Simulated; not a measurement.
This concerns the energy of configuration A over configuration B. The value is E(A) − E(B).

Cell A: a cell of composition NaSi24ClO48, 2.75 g/cm³, lattice held at the given values, so it may be under stress; spin state with PBE: run without spin, k-point mesh 3×3×2.
```xyz
74
Lattice="9.8327 0.0000 0.0000 -4.9164 8.5154 0.0000 0.0000 0.0000 10.8168" Properties=species:S:1:pos:R:3 pbc="T T T"
Si    -2.0112     8.6349     3.5711
Si     8.0408     2.0684     1.8944
Si     0.7703     2.3153     0.0346
O      2.0586     1.4266     3.9583
O      3.8423     0.6468     2.3379
O      1.8828     2.1279     1.2089
O     -0.6287     1.8607     0.7601
O     -1.2762     3.1310     2.9847
O      0.8585     3.5959     4.5465
Si     2.1253     0.1994     9.0211
Si     8.7845     2.2607     7.2662
Si     1.3142     2.2154     5.3374
O      1.0945     1.3062     9.6266
O      3.3146     0.8314     8.1331
O      2.8001     2.4155     6.0397
O      0.4996     2.4119     6.8288
O     -1.1851     3.3551     8.4762
O      0.6512     3.8408    10.3306
Si    -0.2138     4.2376     3.5402
Si    -3.4719     6.2468     1.9641
Si    -1.3210     6.6217    -0.0706
O     -1.0824     5.4010     4.2795
O      0.5512     4.8702     2.2457
O      0.1246     6.9546     0.5843
O     -2.2409     5.8029     1.0096
O     -3.0058     7.4816     2.9259
O     -1.2189     8.0057     4.8207
Si    -0.1371     4.4542     9.0255
Si    -3.4809     6.4285     7.0741
Si    -0.9067     6.5308     5.4328
O     -1.0738     5.7130     9.4416
O      1.0216     4.9387     8.0068
O      0.6045     6.5669     5.9904
O     -1.9267     6.2330     6.6564
O     -3.6479     7.6891     8.0916
O     -2.1329     7.9540    10.3089
Si     2.2847     8.1323     3.7085
Si     3.4775     2.0381     1.5613
Si     5.8394     2.3066    10.6537
O      6.6589     0.4375     4.9817
O      7.8967     0.5819     2.5670
O      6.6300     2.4672     1.2498
O      4.2756     2.0013    10.9673
O      3.9085     3.3428     2.4148
O      5.8303     2.7377     4.2001
Si     2.5125     8.6169     9.0194
Si     3.7751     2.1309     7.2680
Si     6.3558     1.9447     5.5186
O      6.4142     1.1434     9.7198
O      8.3609     0.8145     7.9091
O      7.6792     2.6744     6.1198
O      5.2734     1.8279     6.7122
O      3.8432     3.4000     8.2882
O      5.9569     3.7441     9.9417
Si     4.9191     3.9029     3.5492
Si     1.0891     6.3066     1.7215
Si     3.7861     6.6007     0.1441
O      4.0603     4.5731     4.7412
O      5.8874     5.0047     2.8539
O      5.1149     6.8687     1.0797
O      2.5866     6.1211     1.1224
O      1.0700     7.3494     2.9719
O      3.3410     6.9710     4.1321
Si     4.8895     4.4425     8.9395
Si     1.5633     6.2621     7.2579
Si     3.9666     6.0735     5.3339
O      4.0255     5.4953     9.8139
O      5.8147     5.0994     7.8021
O      5.4675     6.5798     5.7185
O      3.0660     6.0493     6.6821
O      1.5855     7.4821     8.3246
O      3.4335     7.9893    10.2109
Na     0.3498     0.4542     2.4252
Cl    -0.2067     0.6815     5.0092
```

Cell B: a cell of composition NaSi24ClO48, 2.75 g/cm³, lattice held at the given values, so it may be under stress; spin state with PBE: run without spin, k-point mesh 3×3×2.
```
CELL_PARAMETERS angstrom
      9.83272     0.00000     0.00000
     -4.91636     8.51539     0.00000
      0.00000     0.00000    10.81680
ATOMIC_POSITIONS crystal
  Si 0.23595 0.01048 0.32072
  Si 0.01041 0.23685 0.17027
  Si 0.28863 0.26062 0.01562
  O  0.21385 0.14959 0.38218
  O  0.38229 0.08767 0.22519
  O  0.45660 0.34192 0.08397
  O  0.16555 0.23451 0.12373
  O  0.06776 0.35697 0.28726
  O  0.27680 0.42927 0.47026
  Si 0.30513 0.00254 0.85099
  Si 0.97514 0.23477 0.65501
  Si 0.24313 0.25500 0.50364
  O  0.26909 0.09810 0.95642
  O  0.45398 0.13575 0.77491
  O  0.38250 0.26724 0.59276
  O  0.08607 0.17277 0.59071
  O  0.07918 0.36636 0.75774
  O  0.30212 0.37722 0.90214
  Si 0.22562 0.49403 0.35004
  Si 0.96620 0.75421 0.15102
  Si 0.22776 0.72897 0.01143
  O  0.18293 0.62837 0.38558
  O  0.37788 0.56283 0.26036
  O  0.33244 0.76387 0.13462
  O  0.06619 0.72454 0.04615
  O  0.07685 0.89016 0.24840
  O  0.27154 0.92482 0.43402
  Si 0.23444 0.48251 0.83702
  Si 0.02596 0.77397 0.68055
  Si 0.24514 0.76136 0.49212
  O  0.19059 0.56713 0.94437
  O  0.36438 0.59522 0.73889
  O  0.40898 0.78562 0.54438
  O  0.11628 0.70241 0.60252
  O  0.15997 0.93261 0.75069
  O  0.32709 0.86819 0.91288
  Si 0.74552 0.00889 0.32686
  Si 0.51937 0.26065 0.18071
  Si 0.76853 0.24637 0.00397
  O  0.72416 0.15790 0.36446
  O  0.88007 0.06537 0.22133
  O  0.93765 0.30370 0.06879
  O  0.65455 0.24093 0.11415
  O  0.57784 0.37671 0.30015
  O  0.81431 0.45769 0.44358
  Si 0.72057 0.98298 0.82936
  Si 0.52608 0.25804 0.66055
  Si 0.76788 0.27974 0.47878
  O  0.68502 0.07269 0.94271
  O  0.82009 0.08729 0.70775
  O  0.92748 0.31601 0.54849
  O  0.61234 0.19956 0.56614
  O  0.64578 0.42996 0.71605
  O  0.79701 0.37079 0.89429
  Si 0.74538 0.52530 0.34057
  Si 0.46636 0.72519 0.18255
  Si 0.69984 0.71868 0.98953
  O  0.72463 0.66398 0.40080
  O  0.86392 0.58875 0.22375
  O  0.84742 0.79997 0.08484
  O  0.54604 0.68966 0.06636
  O  0.58379 0.86915 0.27023
  O  0.79761 0.95073 0.44987
  Si 0.76223 0.50116 0.83526
  Si 0.48808 0.75260 0.66447
  Si 0.76769 0.78809 0.51399
  O  0.68380 0.55512 0.94110
  O  0.92435 0.64875 0.78611
  O  0.92554 0.81971 0.58770
  O  0.62331 0.71924 0.61033
  O  0.54956 0.90286 0.75256
  O  0.70573 0.81227 0.86587
  Na 0.20072 0.17936 0.76226
  Cl 0.97531 0.07284 0.91517
```

Plane-wave PAW calculations with the program, its default PAW set, cutoff 420 eV, 500 eV for r2SCAN. The structures are at rest with PBE, within the held lattices; other levels are single points on them. HSE06 runs on coarser k-point meshes, mended by the PBE difference between the two meshes. Neutral cells; Fermi-Dirac smearing of at most 0.05 eV in the solids, energies taken to zero width. The lattices are those relaxed with PBE or held as stated, so at other levels the solids can be strained, which adds to the spread. Larger cells are relaxed from a start prepared with the learned potential CHGNet, on a coarser mesh till forces fall under 0.03 eV/Å, which some starts already meet. A dispersion term (D3(BJ), or D4 for r2SCAN) was computed beside these levels and is taken off wherever the name lacks it. No zero-point or thermal terms. Cells are local rest points, mostly with their start's symmetry. Values are for these cell sizes.

**Question.** Estimate the value that PBE returns for this input.

**Answer.** -0.64 eV for A less B, so A lies lower.

**Question.** How does the value move with the functional?

**Answer.** 
| Functional | value (eV) | less PBE |
|---|---|---|
| r2SCAN | -0.50 | 0.14 |
| HSE06 | -0.46 | 0.18 |

The levels shown span 0.18 eV, from PBE (-0.64) to HSE06 (-0.46).
